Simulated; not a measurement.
## C interstitial in lonsdaleite (hexagonal diamond, metastable C, P6_3/mmc)

Calculation: PBE, PAW (plane waves to 420 eV). Cell: 128 sites, 4×4×2; final energies on a 2×2×2 Γ-centred mesh. Site at the start: void with 6C nearest, no. 2. Finite-size correction: monopole term and site-potential alignment. Dielectric constants: PBE linear response of the host. Host gap at this level: 3.35 eV. A cell of this size leaves errors of a few tenths of an eV. The semilocal functional narrows the gap, so deep levels can fall outside it. Spin–orbit coupling is left out. Each state is the lowest found from its start.

Formation energies E_f are given with the Fermi level at the valence-band maximum. Chemical conditions: host crystal and elements as references (Δμ(C) = 0.16 eV; only phases computed here count, gases as isolated molecules at 0 K). Reference phases: C: graphite.

The name describes the start; the neighbours show where the added atom ended.

| charge | moment (μB) | point group | largest move off a lattice site (Å) | neighbours of the added atom at the end (Å) | image correction with alignment (eV) | E_f, host crystal and elements as references (eV) | above the lowest spin state (eV) |
|---|---|---|---|---|---|---|---|
| +2* | fractional | – | 0.61 | C 1.29, C 1.41, C 1.41 | – | – | 0.00 |
| +2† | not spin-polarised | – | 0.60 | C 1.29, C 1.41, C 1.41 | 1.60 | – | 0.04 |
| +1 | 1.0 | – | 0.63 | C 1.29, C 1.41, C 1.41 | 0.48 | 10.82 | 0.00 |
| 0 | not spin-polarised | C2 | 0.46 | C 1.42, C 1.42, C 1.51, C 1.51, C 2.06, C 2.06 | 0.00 | 12.05 | 0.00 |
| 0 | 0.0 | C2 | 0.46 | C 1.42, C 1.42, C 1.51, C 1.51, C 2.06, C 2.06 | 0.00 | 12.05 | 0.00 |
| −1 | 1.0 | Cs | 0.66 | C 1.30, C 1.41, C 1.41 | 0.25 | 14.06 | 0.00 |
| −2† | not spin-polarised | – | 0.65 | C 1.31, C 1.42, C 1.42, C 2.08, C 2.08, C 2.08 | 1.19 | – | 0.00 |

* At this level the carrier isn't localised at the defect: at charge +2 holes occupy the valence band. Such a state is shallow or no state of the defect, and this cell gives it no level.

† Not settled in this cell, so no level is given: charge +2 (not spin-polarised) and charge −2: level within 0.1 eV of a band edge or past it.

Point groups are those of the whole cell at tolerances of 0.03 and 0.1 Å ("near" where only the looser one holds); none is given for unsettled states.

Starting moments that weren't kept: charge +2 began with 2 μB and ended with 0.3; charge 0 began with 2 μB and ended with 0.0.

No other site or start that was run ended lower by more than 0.1 eV.

Transition levels above the valence-band maximum: ε(+1/0) = 1.23 eV; ε(0/−1) = 2.01 eV. On the lower envelope of the bound states, inside the gap: (+1/0) at 1.23 eV; (0/−1) at 2.01 eV.

Flagged in the runs: a host whose relaxation on this sampling wasn't shown to rest.
